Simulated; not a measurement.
Start from an 8-atom supercell of BeTe in the zinc blende structure (space group F-43m, No. 216) at its relaxed geometry.

```
BeTe
1.0
   -5.65693     0.00000     0.00000
    0.00000     0.00000     5.65693
    0.00000     5.65693     0.00000
Te Be
4 4
Direct
  0.25000   0.75000   0.75000
  0.75000   0.75000   0.25000
  0.75000   0.25000   0.75000
  0.25000   0.25000   0.25000
  0.00000   0.00000   0.00000
  0.50000   0.00000   0.50000
  0.50000   0.50000   0.00000
  0.00000   0.50000   0.50000
```

All numbers come from r2SCAN, no SOC.

Before the change:

Pressure: 0.0 GPa

The change: a neutral Li interstitial (started 2.31 Å from the nearest host atom), atoms relaxed at fixed cell, starting from a slightly rattled geometry.

Q: How does this affect the pressure, final site of the added atom and largest displacement of a host atom from its site in the perfect cell?

A: The pressure goes from zero to 3.3 GPa; the final site of the added atom is 4 Te at 2.52 Å (tetrahedral); the largest displacement of a host atom from its site in the perfect cell comes out as 0.08 Å.

The cell is small, so the values are those of an ordered compound at a high defect concentration; dilute-limit values will differ. The mesh was chosen for an insulator and is coarse for the gapless case. Starting moments died away, wholly or in part, for Li interstitial (started 2.31 Å from the nearest host atom); another magnetic solution may exist. The defect cell is spin-polarised and ends with 0.1 μB.
